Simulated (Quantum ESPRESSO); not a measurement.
Quantum ESPRESSO run on LaSi₂ (P1, 6 atoms in the cell): self-consistent single point

Method of the run: LDA (PZ), GBRV 1.5 ultrasoft (LDA) pseudopotentials (plane waves; Quantum ESPRESSO 7.5).

Input as run:

```fortran
&control
   calculation = 'scf',
   prefix = 'run',
   outdir = './work',
   pseudo_dir = './',
   tprnfor = .true.,
   tstress = .true.,
/
&system
   ibrav = 0,
   nat = 6,
   ntyp = 2,
   ecutwfc = 40,
   ecutrho = 200,
   occupations = 'smearing',
   smearing = 'methfessel-paxton',
   degauss = 0.0036749,
/
&electrons
   conv_thr = 1.0d-10,
/
ATOMIC_SPECIES
Si    28.0850  si_lda_v1.uspp.F.UPF
La   138.9055  la_lda_v1.uspp.F.UPF
CELL_PARAMETERS bohr
  -4.044958770     4.044958770    12.991867107
   4.044958770    -4.044958770    12.991867107
   4.044958770     4.044958770   -12.991867107
ATOMIC_POSITIONS angstrom
Si   -0.004364479    0.011607931    5.718851875
Si    2.145046422   -0.017068347    2.305077500
Si    2.129733285   -0.002187591    4.597422500
Si    0.020441775    0.011588667    7.997605000
La   -0.021867348   -0.008870232   -0.000660000
La    0.012010346    2.145429571    3.444203125
K_POINTS automatic
4 4 6  0 0 0
```

Output, abridged:

```
     G-vector sticks info
     --------------------
     sticks:   dense  smooth     PW     G-vecs:    dense   smooth      PW
     Sum        2355    1895    651                40543    29113    5967

     bravais-lattice index     =            0
     lattice parameter (alat)  =      14.1955  a.u.
     unit-cell volume          =     850.2757 (a.u.)^3
     number of atoms/cell      =            6
     number of atomic types    =            2
     number of electrons       =        38.00
     number of Kohn-Sham states=           23
     kinetic-energy cutoff     =      40.0000  Ry
     charge density cutoff     =     200.0000  Ry
     scf convergence threshold =      1.0E-10
     mixing beta               =       0.7000
     number of iterations used =            8  plain     mixing
     Exchange-correlation= SLA  PZ   NOGX NOGC
                           (   1   1   0   0   0   0   0)

     crystal axes: (cart. coord. in units of alat)
               a(1) = (  -0.284947   0.284947   0.915211 )
               a(2) = (   0.284947  -0.284947   0.915211 )
               a(3) = (   0.284947   0.284947  -0.915211 )

     reciprocal axes: (cart. coord. in units 2 pi/alat)
               b(1) = (  0.000000  1.754714  0.546322 )
               b(2) = (  1.754714  0.000000  0.546322 )
               b(3) = (  1.754714  1.754714  0.000000 )

     ./si_lda_v1.uspp.F.UPF
     Pseudo is Ultrasoft + core correction, Zval =  4.0
     Using radial grid of  899 points,  6 beta functions with:
     Q(r) pseudized with  8 coefficients,  rinner =    0.900   0.900   0.900
                                                       0.900   0.900

     ./la_lda_v1.uspp.F.UPF
     Pseudo is Ultrasoft + core correction, Zval = 11.0
     Using radial grid of  995 points,  8 beta functions with:
     Q(r) pseudized with  8 coefficients,  rinner =    1.700   1.700   1.700
                                                       1.700   1.700   1.700
                                                       1.700

     atomic species   valence    mass     pseudopotential
     Si                4.00    28.08500     Si( 1.00)
     La               11.00   138.90550     La( 1.00)

     No symmetry found

   Cartesian axes

     site n.     atom                  positions (alat units)
         1        Si     tau(   1) = (  -0.0005810   0.0015453   0.7613025  )
         2        Si     tau(   2) = (   0.2855519  -0.0022722   0.3068555  )
         3        Si     tau(   3) = (   0.2835134  -0.0002912   0.6120161  )
         4        Si     tau(   4) = (   0.0027212   0.0015427   1.0646537  )
         5        La     tau(   5) = (  -0.0029110  -0.0011808  -0.0000879  )
         6        La     tau(   6) = (   0.0015988   0.2856029   0.4584977  )

     number of k points=   128  Methfessel-Paxton smearing, width (Ry)=  0.0037

     Number of k-points >= 100: set verbosity='high' to print them.

     Dense  grid:    40543 G-vectors     FFT dimensions: (  64,  64,  64)

     Smooth grid:    29113 G-vectors     FFT dimensions: (  60,  60,  60)

     Initial potential from superposition of free atoms

     starting charge      37.9403, renormalised to      38.0000

     negative rho (up, down):  1.670E-01 0.000E+00

     Self-consistent Calculation

     iteration #  1     ecut=    40.00 Ry     beta= 0.70
     Davidson diagonalization with overlap
     ethr =  1.00E-02,  avg # of iterations =  2.0

     Threshold (ethr) on eigenvalues was too large:
     Diagonalizing with lowered threshold

     Davidson diagonalization with overlap
     ethr =  8.16E-05,  avg # of iterations =  6.5

     negative rho (up, down):  1.316E-01 0.000E+00

     total energy              =    -243.25379848 Ry
     estimated scf accuracy    <       0.03817324 Ry

     iteration #  2     ecut=    40.00 Ry     beta= 0.70
     Davidson diagonalization with overlap
     ethr =  1.00E-04,  avg # of iterations =  3.1

     negative rho (up, down):  1.210E-01 0.000E+00

     total energy              =    -243.25460414 Ry
     estimated scf accuracy    <       0.00972047 Ry

     iteration #  3     ecut=    40.00 Ry     beta= 0.70
     Davidson diagonalization with overlap
     c_bands:  1 eigenvalues not converged
     ethr =  2.56E-05,  avg # of iterations =  6.3

     negative rho (up, down):  1.179E-01 0.000E+00

     total energy              =    -243.25450622 Ry
     estimated scf accuracy    <       0.01638802 Ry

   [... 8 blocks of this kind left out ...]

     iteration # 12     ecut=    40.00 Ry     beta= 0.70
     Davidson diagonalization with overlap
     ethr =  2.42E-11,  avg # of iterations =  5.0

     negative rho (up, down):  1.169E-01 0.000E+00

     total energy              =    -243.25828528 Ry
     estimated scf accuracy    <          5.4E-10 Ry

     iteration # 13     ecut=    40.00 Ry     beta= 0.70
     Davidson diagonalization with overlap
     ethr =  1.41E-12,  avg # of iterations =  5.5

     negative rho (up, down):  1.169E-01 0.000E+00

     End of self-consistent calculation

     Number of k-points >= 100: set verbosity='high' to print the bands.

     the Fermi energy is    11.2322 ev

!    total energy              =    -243.25828528 Ry
     estimated scf accuracy    <          7.4E-11 Ry
     smearing contrib. (-TS)   =       0.00000097 Ry
     internal energy E=F+TS    =    -243.25828625 Ry

     The total energy is F=E-TS. E is the sum of the following terms:
     one-electron contribution =       9.95237282 Ry
     hartree contribution      =      14.71843398 Ry
     xc contribution           =    -115.39831283 Ry
     ewald contribution        =    -152.53078022 Ry

     convergence has been achieved in  13 iterations

     negative rho (up, down):  1.169E-01 0.000E+00

     Forces acting on atoms (cartesian axes, Ry/au):

     atom    1 type  1   force =    -0.00325968   -0.00209093   -0.01579230
     atom    2 type  1   force =    -0.00153282    0.00708944   -0.01997825
     atom    3 type  1   force =     0.00343024    0.00002441    0.01157631
     atom    4 type  1   force =    -0.00373757   -0.00710681    0.02589864
     atom    5 type  2   force =     0.00683721    0.00425712    0.00152584
     atom    6 type  2   force =    -0.00173738   -0.00217323   -0.00323025

     Total force =     0.041018     Total SCF correction =     0.000021

     negative rho (up, down):  1.169E-01 0.000E+00
          total   stress  (Ry/bohr**3)                   (kbar)     P=      -12.88
  -0.00012230   0.00000134  -0.00001112          -17.99        0.20       -1.64
   0.00000134  -0.00014001   0.00000895            0.20      -20.60        1.32
  -0.00001112   0.00000895  -0.00000039           -1.64        1.32       -0.06

   JOB DONE.
```

The run converged in 13 iterations.

The starting cell comes from a database of published, mostly measured structures (it also holds non-ambient and calculated ones), without a prior relaxation at this level. Its atoms were displaced at random from the sites of space group no. 141.

Cost on one core of a shared machine: roughly 9 min.
